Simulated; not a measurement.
Start from MoSi2 (space group P6_222, No. 180; a = 4.613 Å, c = 6.609 Å; a cell from a computed database, its experimental status unchecked). Axes: x lies along a and z along c of the hexagonal cell.

(Cell as relaxed with PBE.)

Levels (PAW, earlier PAW set): PBE (420 eV, spin-orbit coupling left out); r2SCAN (500 eV, no spin-orbit coupling).

Each level relaxes its own structure.

```tsv
base	PBE	r2SCAN
volume per atom	13.54 Å³	13.30 Å³
lattice parameter a	4.613 Å	4.585 Å
band gap	0.06 eV	0.16 eV
```

The change: the cell is compressed by 0.89 % along z with no lateral relaxation, atoms relaxed at fixed cell.

| quantity | PBE | r2SCAN |
|---|---|---|
| band gap | zero | 0.14 eV |
| energy relative to the base (free energy F) | +1.4 meV/atom | +1.5 meV/atom |
| shortest interatomic distance | 2.546 Å | 2.532 Å |

They disagree on the band gap; PBE's shortest interatomic distance lies 0.014 Å above r2SCAN's (0.5 %). Neither level is exact; r2SCAN is the comparison here, not a measurement.

The cells carry an imposed strain or load. Whether these cells are dynamically stable was not tested. All final runs are without spin polarisation. Gaps under 0.05 eV, about the width of the smearing, are given as zero. A zero or small gap of MoSi2 can be the functional's error rather than a property of the material.
